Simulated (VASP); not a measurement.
**IrO2: transverse stress against strain**

IrO2 (rutile, P4_2/mnm, 10.608 Å³/atom and stress up to 0.16 GPa in the relaxed cell, c along z) under a strain ε along c (axis z), the other axes held. PBEsol in VASP (plane waves, PAW), 600 eV, 10×10×14 Γ-centred mesh, Methfessel-Paxton smearing 0.10 eV; ions are relaxed, or left where forces stay under 0.02 eV/Å, within the symmetry of each cell. Stress is positive for a compressed cell.

Here s stands for strain and y for stress xx.

```csv
strain (%),stress xx (GPa)
-1.50,3.36
-1.00,2.11
-0.50,0.92
0.00,-0.16
0.50,-1.28
1.00,-2.30
1.50,-3.27
3.00,?
```

Problem. Using a straight line, estimate the missing y at s = 3.00 from the other rows, showing the fit.

Solution. Means: s 0, y -0.089. About the means, the sum of products is -15.455 and the sum of squares of s is 7.0000; the slope is their ratio. Least squares gives y = -0.089 - 2.2079·s. Residuals (row less fit): 0.137, -0.009, -0.095, -0.071, -0.087, -0.003, 0.131; standard error 0.107 (degrees of freedom: 5). The slope gives the elastic constant C13 = about 220 GPa. At the withheld row, y = -0.089 - 2.2079 × 3.0 = -6.713 GPa. The calculation gives -5.87 GPa, 0.843 GPa above the prediction (9.1 % of the range of y in the table). The row lies outside the fitted rows, so this is an extrapolation. From the scatter of the fitted rows alone, a prediction at this place has a standard error of 0.167 GPa, so the miss is 5.0 times that.

A polynomial of degree 2 through the 12 other runs of the series gives -5.83 there, so most of the miss is curvature that the fit leaves out. In a metal these values are sensitive to mesh and smearing; energies are taken to zero smearing, stresses follow the free energy. The runs aren't spin-polarised. Spin-orbit coupling is left out, which can shift these values for the heavy elements here. Rows are the converged runs of the series near zero and its far end, less any whose ions stayed unrelaxed beside relaxed ones; series whose fitted rows scatter by over a few per cent of the range, as at a crossing or softening among them, aren't shown in this form. Most that stay on the fit to the last digits aren't either.
